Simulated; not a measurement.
System: NiAs-type NiAs. Method: r²SCAN (plane waves, PAW).

Run with plane-wave cutoff 560 eV, 18×18×12 k mesh (along the axes of the cell as run), Fermi–Dirac smearing 0.05 eV, no spin polarisation, scalar-relativistic PAW data made under PBE.

Properties against volume:

Shape and atoms are relaxed at each volume.

```csv
V (Å³/atom),P (GPa),c (Å),a (Å)
13.525,6.66,4.939,3.556
13.807,3.13,4.975,3.580
14.088,0.00,5.012,3.603
14.370,-2.80,5.047,3.626
14.652,-5.28,5.083,3.649
```

Note: the bulk modulus comes from volumes at which shape and atoms were relaxed.

The program is a quantum-chemistry and plane-wave code.
